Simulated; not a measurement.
Output of an unnamed-code run (abridged):

```
WARN basis.ecutwfc = 420 eV, the default
Pseudopotentials: kind: paw
Pseudopotential: Cd, paw, valence charge 20
Pseudopotential: Se, paw, valence charge 16
Crystal: 2 atoms, lattice volume = 55.361 Å³
Basis set: ecut = 420 eV, 1067 PW (Γ), exchange–correlation on 60×60×60 points (8 copies of the dense FFT grid, shifted against one another)
Bands: 22, of which v1, the nominal top of the filled ones, is band 18 counted from 1 (17 counted from 0)
Symmetry: 24 space group operations
Space group: F-43m (ITA 216), of the structure as read, at distance tolerance 3.8e-5 Å
k-points: 35 of 729 (time reversal used)
Initial density: superposition of atomic densities (chi_scale 0.1, normalization cell, long waves kept (reshape's long-wave potential 0.00 eV rms))
Initial wavefunctions: pseudopotential atomic-orbital guess
Eigensolver: davidson
Functional: x = pbe(κ = 0.804, μ = 0.2195149727645171), c = pbe(β = 0.06672455060314922)
SCF iter   1: F=—  HF=-13725.365429 eV  |F-HF|=—  |Δ(HF+E_count)|=         —  Δρ=5.09e-2  dr2=1.41e0  ethr=3.10e-3  ⟨swp⟩=5.8  Hψ=3272  notcnv=0
all-band conjugate gradients solve this SCF's bands
preconditioner: auto → none
SCF iter   2: F=—  HF=-13724.899772 eV  |F-HF|=—  |Δ(HF+E_count)|=   4.66e-1  Δρ=2.08e-2  dr2=1.92e-1  ethr=3.10e-3  ⟨swp⟩=4.0  Hψ=1958  notcnv=0
SCF iter   3: F=—  HF=-13724.838100 eV  |F-HF|=—  |Δ(HF+E_count)|=   6.17e-2  Δρ=9.32e-3  dr2=2.62e-2  ethr=5.33e-4  ⟨swp⟩=2.4  Hψ=1342  notcnv=0
SCF iter   4: F=—  HF=-13724.832926 eV  |F-HF|=—  |Δ(HF+E_count)|=   5.17e-3  Δρ=9.24e-4  dr2=2.23e-4  ethr=7.29e-5  ⟨swp⟩=2.2  Hψ=1479  notcnv=0
SCF iter   5: F=—  HF=-13724.833039 eV  |F-HF|=—  |Δ(HF+E_count)|=   1.13e-4  Δρ=1.57e-4  dr2=6.65e-6  ethr=6.19e-7  ⟨swp⟩=2.0  Hψ=1377  notcnv=0
SCF iter   6: F=—  HF=-13724.833044 eV  |F-HF|=—  |Δ(HF+E_count)|=   5.32e-6  Δρ=2.19e-5  dr2=2.99e-7  ethr=1.85e-8  ⟨swp⟩=2.0  Hψ=1401  notcnv=0
SCF iter   7: F=-13724.833044 eV  HF=-13724.833044 eV  |F-HF|=4.80e-9  |Δ(HF+E_count)|=   1.33e-7  Δρ=5.02e-6  dr2=1.48e-8  ethr=2.78e-10  ⟨swp⟩=5.0  Hψ=3638  notcnv=0
SCF 1 converged in 7 iterations: F = -13724.833044 eV  dr2 = 1.48e-8
SCF converged after 7 iterations
Free energy (F): -13724.833044 eV
Harris-Foulkes:  -13724.833044 eV  (|F-HF|=4.80e-9)
Internal energy: -13724.833035 eV  (E = F + TS)
E sigma→0 (E₀):  -13724.833040 eV
Entropy (-TS):   -0.000009 eV (-0.004 meV/atom)
Fermi energy:    7.890187 eV
--- Per-component energies (eV) ---
  E_band       = -889.796371
  E_kinetic    = 552.142706
  E_local      = -6586.805245  (includes V_loc(G=0)·N_el)
  E_nonlocal   = -234.432619
  E_hartree    = 3205.712495
  E_xc         = -242.356038
  E_vxc        = -287.370854  (∫ρ·V_xc dr)
  E_paw        = -6229.025301  (= ΣΔE_a)
  E_vpaw       = -744.744102  (= ΣTr[D̂ρ^β])
  E_aug_tail   = -0.000045  (compensation charges beyond the density's cutoff)
  E_ewald      = -4190.068988
  E_smearing   = -0.000009  (= −TS)
  E_closure    = -0.000000  (closes the sum)
  Σ components = -13724.833044   (vs F -13724.833044, Δ=0.00e0)
--- Forces (eV/Å), atoms counted from 1 ---
  atom   1  Cd     0.00000000    -0.00000000    -0.00000000
  atom   2  Se    -0.00000000    -0.00000000     0.00000000
  max |Σ_I F_I| component: 1.45e-16 eV/Å
--- Stress (GPa, compression-positive) ---
        3.792577       0.000000      -0.000000
        0.000000       3.792577       0.000000
       -0.000000       0.000000       3.792577
  P = ⅓ Tr σ = 3.7926 GPa (37.926 kbar)
  The stress holds the Pulay correction. Without it, at fixed plane waves, as pw.x and ABINIT print it: P = 3.7670 GPa
--- Band table (eV; the first three rows and the last of 35) ---
  k-point 0: bands = ["-94.1361", "-55.2003", "-55.2003", "-55.2003", "-39.1690", "-39.1690", "-39.1690", "-39.1654", "-39.1654", "-5.1580", "-0.4559", "-0.4559", "-0.4559", "-0.0632", "-0.0632", "7.5259", "7.5259", "7.5259", "8.1668", "13.4720", [...]
  k-point 1: bands = ["-94.1361", "-55.2003", "-55.2003", "-55.2003", "-39.1690", "-39.1690", "-39.1690", "-39.1654", "-39.1654", "-5.1134", "-0.4415", "-0.4415", "-0.4178", "-0.0641", "-0.0641", "6.4755", "7.4221", "7.4221", "9.0455", "13.2861", [...]
  k-point 2: bands = ["-94.1361", "-55.2004", "-55.2003", "-55.2003", "-39.1691", "-39.1690", "-39.1690", "-39.1654", "-39.1654", "-4.9994", "-0.4077", "-0.4077", "-0.2888", "-0.0627", "-0.0627", "5.1441", "7.1788", "7.1788", "9.7651", "13.3705", [...]
  k-point 34: bands = ["-94.1361", "-55.2005", "-55.2005", "-55.2004", "-39.1691", "-39.1690", "-39.1690", "-39.1654", "-39.1653", "-4.6574", "-0.2698", "-0.2559", "-0.1058", "-0.0530", "0.4185", "3.4814", "5.1078", "5.5331", "12.4749", "12.6347", [...]
```

The structure:

```xyz
2
Lattice="0.0000 3.0250 3.0250 3.0250 0.0000 3.0250 3.0250 3.0250 0.0000" Properties=species:S:1:pos:R:3 pbc="T T T"
Cd     0.0000     0.0000     0.0000
Se     1.5125     1.5125     1.5125
```

Q: Write an input that gives this output.

A: Other spellings and defaults could give the same log, and not every line can be read from it. The input that was run (DFT, PBE, plane waves, PAW files):

Unnamed-code input:
```yaml
crystal:
  lattice:
    - [0.00000000, 3.02500000, 3.02500000]
    - [3.02500000, 0.00000000, 3.02500000]
    - [3.02500000, 3.02500000, 0.00000000]
  atoms:
    - { symbol: Cd, position_ang: [0.00000000, 0.00000000, 0.00000000] }
    - { symbol: Se, position_ang: [1.51250000, 1.51250000, 1.51250000] }
kpoints:
  mp_grid: { grid: [9, 9, 9] }
hamiltonian:
  xc: pbe
  pseudopotentials: { paw: { folder: ./paw }, kind: paw }
scf:
  occupations: { method: fermi_dirac, width: 0.05 }
output:
  forces: true
  eigenvalues: true
  stress: true
```

The starting cell has typed, rounded lattice constants, without a prior relaxation at this level. With a pressure of about 4 GPa the cell is away from its equilibrium volume at this level. The unnamed code's pressure includes its estimate of the finite-basis (Pulay) stress.

The unnamed code is a quantum-chemistry and plane-wave program.
